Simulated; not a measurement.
Si on the Ti site in rock-salt TiN. Method: PBE, PAW (plane waves to 420 eV).

The input as run:

Input:
```yaml
crystal:
  lattice:
    - [8.49380284, 0.0, 0.0]
    - [0.0, 8.49380284, 0.0]
    - [0.0, 0.0, 8.49380284]
  atoms:
    - { symbol: Si, position: [0.0, 0.0, 0.0] }
    - { symbol: Ti, position: [0.0, 0.25, 0.25] }
    - { symbol: Ti, position: [0.25, 0.0, 0.25] }
    - { symbol: Ti, position: [0.25, 0.25, 0.0] }
    - { symbol: N, position: [0.0, 0.0, 0.25] }
    - { symbol: N, position: [0.0, 0.25, 0.0] }
    - { symbol: N, position: [0.25, 0.0, 0.0] }
    - { symbol: N, position: [0.25, 0.25, 0.25] }
    - { symbol: Ti, position: [0.0, 0.0, 0.5] }
    - { symbol: Ti, position: [0.0, 0.25, 0.75] }
    - { symbol: Ti, position: [0.25, 0.0, 0.75] }
    - { symbol: Ti, position: [0.25, 0.25, 0.5] }
    - { symbol: N, position: [0.0, 0.0, 0.75] }
    - { symbol: N, position: [0.0, 0.25, 0.5] }
    - { symbol: N, position: [0.25, 0.0, 0.5] }
    - { symbol: N, position: [0.25, 0.25, 0.75] }
    - { symbol: Ti, position: [0.0, 0.5, 0.0] }
    - { symbol: Ti, position: [0.0, 0.75, 0.25] }
    - { symbol: Ti, position: [0.25, 0.5, 0.25] }
    - { symbol: Ti, position: [0.25, 0.75, 0.0] }
    - { symbol: N, position: [0.0, 0.5, 0.25] }
    - { symbol: N, position: [0.0, 0.75, 0.0] }
    - { symbol: N, position: [0.25, 0.5, 0.0] }
    - { symbol: N, position: [0.25, 0.75, 0.25] }
    - { symbol: Ti, position: [0.0, 0.5, 0.5] }
    - { symbol: Ti, position: [0.0, 0.75, 0.75] }
    - { symbol: Ti, position: [0.25, 0.5, 0.75] }
    - { symbol: Ti, position: [0.25, 0.75, 0.5] }
    - { symbol: N, position: [0.0, 0.5, 0.75] }
    - { symbol: N, position: [0.0, 0.75, 0.5] }
    - { symbol: N, position: [0.25, 0.5, 0.5] }
    - { symbol: N, position: [0.25, 0.75, 0.75] }
    - { symbol: Ti, position: [0.5, 0.0, 0.0] }
    - { symbol: Ti, position: [0.5, 0.25, 0.25] }
    - { symbol: Ti, position: [0.75, 0.0, 0.25] }
    - { symbol: Ti, position: [0.75, 0.25, 0.0] }
    - { symbol: N, position: [0.5, 0.0, 0.25] }
    - { symbol: N, position: [0.5, 0.25, 0.0] }
    - { symbol: N, position: [0.75, 0.0, 0.0] }
    - { symbol: N, position: [0.75, 0.25, 0.25] }
    - { symbol: Ti, position: [0.5, 0.0, 0.5] }
    - { symbol: Ti, position: [0.5, 0.25, 0.75] }
    - { symbol: Ti, position: [0.75, 0.0, 0.75] }
    - { symbol: Ti, position: [0.75, 0.25, 0.5] }
    - { symbol: N, position: [0.5, 0.0, 0.75] }
    - { symbol: N, position: [0.5, 0.25, 0.5] }
    - { symbol: N, position: [0.75, 0.0, 0.5] }
    - { symbol: N, position: [0.75, 0.25, 0.75] }
    - { symbol: Ti, position: [0.5, 0.5, 0.0] }
    - { symbol: Ti, position: [0.5, 0.75, 0.25] }
    - { symbol: Ti, position: [0.75, 0.5, 0.25] }
    - { symbol: Ti, position: [0.75, 0.75, 0.0] }
    - { symbol: N, position: [0.5, 0.5, 0.25] }
    - { symbol: N, position: [0.5, 0.75, 0.0] }
    - { symbol: N, position: [0.75, 0.5, 0.0] }
    - { symbol: N, position: [0.75, 0.75, 0.25] }
    - { symbol: Ti, position: [0.5, 0.5, 0.5] }
    - { symbol: Ti, position: [0.5, 0.75, 0.75] }
    - { symbol: Ti, position: [0.75, 0.5, 0.75] }
    - { symbol: Ti, position: [0.75, 0.75, 0.5] }
    - { symbol: N, position: [0.5, 0.5, 0.75] }
    - { symbol: N, position: [0.5, 0.75, 0.5] }
    - { symbol: N, position: [0.75, 0.5, 0.5] }
    - { symbol: N, position: [0.75, 0.75, 0.75] }
  host:
    repeats: [2, 2, 2]
    atoms:
      - { symbol: Ti, position: [0.0, 0.0, 0.0] }
      - { symbol: Ti, position: [0.0, 0.5, 0.5] }
      - { symbol: Ti, position: [0.5, 0.0, 0.5] }
      - { symbol: Ti, position: [0.5, 0.5, 0.0] }
      - { symbol: N, position: [0.0, 0.0, 0.5] }
      - { symbol: N, position: [0.0, 0.5, 0.0] }
      - { symbol: N, position: [0.5, 0.0, 0.0] }
      - { symbol: N, position: [0.5, 0.5, 0.5] }
basis:
  ecutwfc: 420
  ecutrho_ratio: 4
  xc_grid: 2
kpoints:
  mp_grid: { grid: [4, 4, 4], shift: [0.5, 0.5, 0.5] }
hamiltonian:
  xc: pbe
  dispersion: none
  pseudopotentials: { kind: paw }
scf:
  n_extra_bands: 63
  occupations: { method: fermi_dirac, width: 0.05 }
relax:
  f_tol: 0.02
  max_steps: 90
checkpoint:
  write: qp0m0.run
  write_every: 1000
output:
  forces: true
```

Program output, shortened and rounded:

```
Relaxation: its limit of steps is 90 (relax.max_steps)
WARN dft: RAYON_NUM_THREADS=4 ignored (pool sized by the plan → 4); use --threads N
Pseudopotentials: kind: paw
Pseudopotential: Si, paw, valence charge 4
Pseudopotential: Ti, paw, valence charge 12
Pseudopotential: N, paw, valence charge 5
Functional definition: PBE
Crystal: 64 atoms, lattice volume = 612.783 Å³
Basis set: ecut = 420 eV, 11981 PW (Γ), exchange–correlation on 120×120×120 points (8 copies of the dense FFT grid, shifted against one another)
Bands: 331, of which v1, the nominal top of the filled ones, is band 268 counted from 1 (267 counted from 0)
Symmetry: 48 space group operations
Space group: Pm-3m (ITA 221), of the structure as read, at distance tolerance 8.5e-5 Å
k-points: 4 of 64
Initial density: superposition of atomic densities (neutral atoms: chi_scale 0, normalization atom), corrected by the library's trained network
Initial wavefunctions: pseudopotential atomic-orbital guess
Eigensolver: davidson
Functional: x = pbe(κ = 0.804, μ = 0.219515), c = pbe(β = 0.066725)
SCF iter   1: F=—  HF=-90519.003999 eV  |F-HF|=—  |Δ(HF+E_count)|=         —  Δρ=3.53e-3  dr2=1.66e-1  ethr=1.77e-3  ⟨swp⟩=4.0  Hψ=4838  notcnv=0
all-band conjugate gradients solve this SCF's bands
preconditioner: auto → Kerker (q_TF=auto, 2.668 Å⁻¹)
SCF iter   2: F=—  HF=-90518.985046 eV  |F-HF|=—  |Δ(HF+E_count)|=   1.90e-2  Δρ=1.76e-3  dr2=5.06e-2  ethr=3.09e-5  ⟨swp⟩=2.0  Hψ=1735  notcnv=0  defer=12
SCF iter   3: F=—  HF=-90518.980236 eV  |F-HF|=—  |Δ(HF+E_count)|=   4.81e-3  Δρ=3.51e-4  dr2=3.05e-3  ethr=9.44e-6  ⟨swp⟩=2.0  Hψ=1701  notcnv=0  defer=12
SCF iter   4: F=—  HF=-90518.972180 eV  |F-HF|=—  |Δ(HF+E_count)|=   8.06e-3  Δρ=1.21e-4  dr2=3.90e-4  ethr=5.69e-7  ⟨swp⟩=2.0  Hψ=1701  notcnv=0  defer=12
SCF iter   5: F=—  HF=-90518.972129 eV  |F-HF|=—  |Δ(HF+E_count)|=   5.12e-5  Δρ=3.86e-5  dr2=4.40e-5  ethr=7.27e-8  ⟨swp⟩=2.0  Hψ=1745  notcnv=0  defer=13
SCF iter   6: F=-90518.972120 eV  HF=-90518.972124 eV  |F-HF|=3.89e-6  |Δ(HF+E_count)|=   5.12e-6  Δρ=1.26e-5  dr2=4.25e-6  ethr=1.87e-9  ⟨swp⟩=4.2  Hψ=3826  notcnv=0
SCF 1 converged in 6 iterations: F = -90518.972120 eV  dr2 = 4.25e-6
relax step   1: F+E_penalty+E_count = -90518.97211986 eV  Δ(F+E_penalty+E_count) = +0.000e0 eV  max|allowed force component| = 1.732e0 eV/Å  Δτ_max = 0.0000 Å  (6 SCF iters, dr2 threshold 1.00e-5 eV, accepted)
relax step   2: F+E_penalty+E_count = -90519.61441930 eV  Δ(F+E_penalty+E_count) = -6.423e-1 eV  max|allowed force component| = 1.376e0 eV/Å  Δτ_max = 0.0540 Å  (6 SCF iters, dr2 threshold 1.00e-4 eV, accepted)
relax step   3: F+E_penalty+E_count = -90519.63834978 eV  Δ(F+E_penalty+E_count) = -2.393e-2 eV  max|allowed force component| = 1.792e0 eV/Å  Δτ_max = 0.1951 Å  (6 SCF iters, dr2 threshold 1.00e-4 eV, accepted)
relax step   4: F+E_penalty+E_count = -90520.10867455 eV  Δ(F+E_penalty+E_count) = -4.703e-1 eV  max|allowed force component| = 2.290e-1 eV/Å  Δτ_max = 0.0795 Å  (6 SCF iters, dr2 threshold 1.00e-4 eV, accepted)
relax step   5: F+E_penalty+E_count = -90520.11773867 eV  Δ(F+E_penalty+E_count) = -9.064e-3 eV  max|allowed force component| = 1.007e-2 eV/Å  Δτ_max = 0.0128 Å  (6 SCF iters, dr2 threshold 3.28e-6 eV, accepted)
relax step   6: F+E_penalty+E_count = -90520.11773876 eV  Δ(F+E_penalty+E_count) = -8.968e-8 eV  max|allowed force component| = 1.011e-2 eV/Å  Δτ_max = 0.0000 Å  (6 SCF iters, accepted)
the relaxation is at rest under the 48 symmetry operations that the run kept from its start: a minimum is not shown …
SCF converged after 6 iterations
Free energy (F): -90520.117739 eV
Harris-Foulkes:  -90520.117739 eV  (|F-HF|=6.05e-9)
Internal energy: -90519.912178 eV  (E = F + TS)
E sigma→0 (E₀):  -90520.014958 eV
Entropy (-TS):   -0.205561 eV (-3.212 meV/atom)
Fermi energy:    16.885314 eV
--- Per-component energies (eV) ---
  E_band       = -2881.524691
  E_kinetic    = 12770.107121
  E_local      = -25220.907918  (includes V_loc(G=0)·N_el)
  E_nonlocal   = 1658.307813
  E_hartree    = 10073.786522
  E_xc         = -5068.511946
  E_vxc        = -6367.582856  (∫ρ·V_xc dr)
  E_paw        = -37034.129315  (= ΣΔE_a)
  E_vpaw       = -5869.035250  (= ΣTr[D̂ρ^β])
  E_aug_tail   = 0.006670  (compensation charges beyond the density's cutoff)
  E_ewald      = -47698.571125
  E_smearing   = -0.205561  (= −TS)
  E_closure    = -0.000000  (closes the sum)
  Σ components = -90520.117739   (vs F -90520.117739, Δ=0.00e0)
  [band-id]    e_kinetic+e_local+e_nonlocal+2·e_hartree+e_vxc+e_vpaw+e_augmentation_tail = -2881.531376   (vs E_band -2881.524691, Δ=-6.68e-3)
--- Forces (eV/Å), atoms counted from 1 ---
  atom   1  Si    -0.00000000    -0.00000000     0.00000000
  atom   2  Ti    -0.00000000     0.00389309     0.00389309
  atom   3  Ti     0.00389309     0.00000000     0.00389309
  atom   4  Ti     0.00389309     0.00389309     0.00000000
  atom   5  N      0.00000000     0.00000000     0.00955302
  atom   6  N      0.00000000     0.00955302     0.00000000
  atom   7  N      0.00955302    -0.00000000     0.00000000
  atom   8  N      0.00927466     0.00927466     0.00927466
  atom   9  Ti     0.00000000    -0.00000000     0.00000000
  atom  10  Ti    -0.00000000     0.00389309    -0.00389309
  atom  11  Ti     0.00389309     0.00000000    -0.00389309
  atom  12  Ti     0.00231871     0.00231871     0.00000000
  atom  13  N     -0.00000000     0.00000000    -0.00955302
  atom  14  N      0.00000000     0.01011197    -0.00000000
  atom  15  N      0.01011197    -0.00000000    -0.00000000
  atom  16  N      0.00927466     0.00927466    -0.00927466
  atom  17  Ti     0.00000000    -0.00000000    -0.00000000
  atom  18  Ti     0.00000000    -0.00389309     0.00389309
  atom  19  Ti     0.00231871     0.00000000     0.00231871
  atom  20  Ti     0.00389309    -0.00389309     0.00000000
  atom  21  N      0.00000000    -0.00000000     0.01011197
  atom  22  N     -0.00000000    -0.00955302     0.00000000
  atom  23  N      0.01011197    -0.00000000    -0.00000000
  atom  24  N      0.00927466    -0.00927466     0.00927466
  atom  25  Ti     0.00000000    -0.00000000    -0.00000000
  atom  26  Ti     0.00000000    -0.00389309    -0.00389309
  atom  27  Ti     0.00231871     0.00000000    -0.00231871
  atom  28  Ti     0.00231871    -0.00231871     0.00000000
  atom  29  N      0.00000000    -0.00000000    -0.01011197
  atom  30  N     -0.00000000    -0.01011197    -0.00000000
  atom  31  N     -0.00704552     0.00000000     0.00000000
  atom  32  N      0.00927466    -0.00927466    -0.00927466
  atom  33  Ti     0.00000000    -0.00000000     0.00000000
  atom  34  Ti     0.00000000     0.00231871     0.00231871
  atom  35  Ti    -0.00389309     0.00000000     0.00389309
  atom  36  Ti    -0.00389309     0.00389309     0.00000000
  atom  37  N     -0.00000000     0.00000000     0.01011197
  atom  38  N      0.00000000     0.01011197     0.00000000
  atom  39  N     -0.00955302     0.00000000     0.00000000
  atom  40  N     -0.00927466     0.00927466     0.00927466
  atom  41  Ti     0.00000000    -0.00000000     0.00000000
  atom  42  Ti     0.00000000     0.00231871    -0.00231871
  atom  43  Ti    -0.00389309    -0.00000000    -0.00389309
  atom  44  Ti    -0.00231871     0.00231871     0.00000000
  atom  45  N     -0.00000000     0.00000000    -0.01011197
  atom  46  N     -0.00000000    -0.00704552     0.00000000
  atom  47  N     -0.01011197     0.00000000    -0.00000000
  atom  48  N     -0.00927466     0.00927466    -0.00927466
  atom  49  Ti     0.00000000    -0.00000000     0.00000000
  atom  50  Ti     0.00000000    -0.00231871     0.00231871
  atom  51  Ti    -0.00231871    -0.00000000     0.00231871
  atom  52  Ti    -0.00389309    -0.00389309    -0.00000000
  atom  53  N     -0.00000000    -0.00000000    -0.00704552
  atom  54  N     -0.00000000    -0.01011197     0.00000000
  atom  55  N     -0.01011197     0.00000000     0.00000000
  atom  56  N     -0.00927466    -0.00927466     0.00927466
  atom  57  Ti     0.00000000    -0.00000000    -0.00000000
  atom  58  Ti    -0.00000000    -0.00231871    -0.00231871
  atom  59  Ti    -0.00231871    -0.00000000    -0.00231871
  atom  60  Ti    -0.00231871    -0.00231871     0.00000000
  atom  61  N      0.00000000     0.00000000     0.00704552
  atom  62  N      0.00000000     0.00704552     0.00000000
  atom  63  N      0.00704552    -0.00000000     0.00000000
  atom  64  N     -0.00927466    -0.00927466    -0.00927466
  max |Σ_I F_I| component: 3.99e-17 eV/Å
--- Band table ---
  band table: none
--- Relaxed structure (6 steps of the walk, 6 accepted, 0 SCFs on fresh bases) ---
  F+E_penalty+E_count = -90520.11773876 eV   max|allowed force component| = 1.011e-2 eV/Å
  atoms:
    - { symbol: Si, position: [2.35747e-19, -3.8234e-19, -2.5629e-19] }
    - { symbol: Ti, position: [2.35747e-19, 0.252537, 0.252537] }
    - { symbol: Ti, position: [0.252537, -3.8234e-19, 0.252537] }
    - { symbol: Ti, position: [0.252537, 0.252537, -2.5629e-19] }
    - { symbol: N, position: [2.35747e-19, -3.8234e-19, 0.231548] }
    - { symbol: N, position: [2.35747e-19, 0.231548, -2.5629e-19] }
    - { symbol: N, position: [0.231548, -3.8234e-19, -2.5629e-19] }
    - { symbol: N, position: [0.250261, 0.250261, 0.250261] }
    - { symbol: Ti, position: [2.35747e-19, -3.8234e-19, 0.5] }
    - { symbol: Ti, position: [2.35747e-19, 0.252537, 0.747463] }
    - { symbol: Ti, position: [0.252537, -3.8234e-19, 0.747463] }
    - { symbol: Ti, position: [0.248911, 0.248911, 0.5] }
    - { symbol: N, position: [2.35747e-19, -3.8234e-19, 0.768452] }
    - { symbol: N, position: [2.35747e-19, 0.248986, 0.5] }
    - { symbol: N, position: [0.248986, -3.8234e-19, 0.5] }
    - { symbol: N, position: [0.250261, 0.250261, 0.749739] }
    - { symbol: Ti, position: [2.35747e-19, 0.5, -2.5629e-19] }
    - { symbol: Ti, position: [2.35747e-19, 0.747463, 0.252537] }
    - { symbol: Ti, position: [0.248911, 0.5, 0.248911] }
    - { symbol: Ti, position: [0.252537, 0.747463, -2.5629e-19] }
    - { symbol: N, position: [2.35747e-19, 0.5, 0.248986] }
    - { symbol: N, position: [2.35747e-19, 0.768452, -2.5629e-19] }
    - { symbol: N, position: [0.248986, 0.5, -2.5629e-19] }
    - { symbol: N, position: [0.250261, 0.749739, 0.250261] }
    - { symbol: Ti, position: [2.35747e-19, 0.5, 0.5] }
    - { symbol: Ti, position: [2.35747e-19, 0.747463, 0.747463] }
    - { symbol: Ti, position: [0.248911, 0.5, 0.751089] }
    - { symbol: Ti, position: [0.248911, 0.751089, 0.5] }
    - { symbol: N, position: [2.35747e-19, 0.5, 0.751014] }
    - { symbol: N, position: [2.35747e-19, 0.751014, 0.5] }
    - { symbol: N, position: [0.250062, 0.5, 0.5] }
    - { symbol: N, position: [0.250261, 0.749739, 0.749739] }
    - { symbol: Ti, position: [0.5, -3.8234e-19, -2.5629e-19] }
    - { symbol: Ti, position: [0.5, 0.248911, 0.248911] }
    - { symbol: Ti, position: [0.747463, -3.8234e-19, 0.252537] }
    - { symbol: Ti, position: [0.747463, 0.252537, -2.5629e-19] }
    - { symbol: N, position: [0.5, -3.8234e-19, 0.248986] }
    - { symbol: N, position: [0.5, 0.248986, -2.5629e-19] }
    - { symbol: N, position: [0.768452, -3.8234e-19, -2.5629e-19] }
    - { symbol: N, position: [0.749739, 0.250261, 0.250261] }
    - { symbol: Ti, position: [0.5, -3.8234e-19, 0.5] }
    - { symbol: Ti, position: [0.5, 0.248911, 0.751089] }
    - { symbol: Ti, position: [0.747463, -3.8234e-19, 0.747463] }
    - { symbol: Ti, position: [0.751089, 0.248911, 0.5] }
    - { symbol: N, position: [0.5, -3.8234e-19, 0.751014] }
    - { symbol: N, position: [0.5, 0.250062, 0.5] }
    - { symbol: N, position: [0.751014, -3.8234e-19, 0.5] }
    - { symbol: N, position: [0.749739, 0.250261, 0.749739] }
    - { symbol: Ti, position: [0.5, 0.5, -2.5629e-19] }
    - { symbol: Ti, position: [0.5, 0.751089, 0.248911] }
    - { symbol: Ti, position: [0.751089, 0.5, 0.248911] }
    - { symbol: Ti, position: [0.747463, 0.747463, -2.5629e-19] }
    - { symbol: N, position: [0.5, 0.5, 0.250062] }
    - { symbol: N, position: [0.5, 0.751014, -2.5629e-19] }
    - { symbol: N, position: [0.751014, 0.5, -2.5629e-19] }
    - { symbol: N, position: [0.749739, 0.749739, 0.250261] }
    - { symbol: Ti, position: [0.5, 0.5, 0.5] }
    - { symbol: Ti, position: [0.5, 0.751089, 0.751089] }
    - { symbol: Ti, position: [0.751089, 0.5, 0.751089] }
    - { symbol: Ti, position: [0.751089, 0.751089, 0.5] }
    - { symbol: N, position: [0.5, 0.5, 0.749938] }
    - { symbol: N, position: [0.5, 0.749938, 0.5] }
    - { symbol: N, position: [0.749938, 0.5, 0.5] }
    - { symbol: N, position: [0.749739, 0.749739, 0.749739] }
```
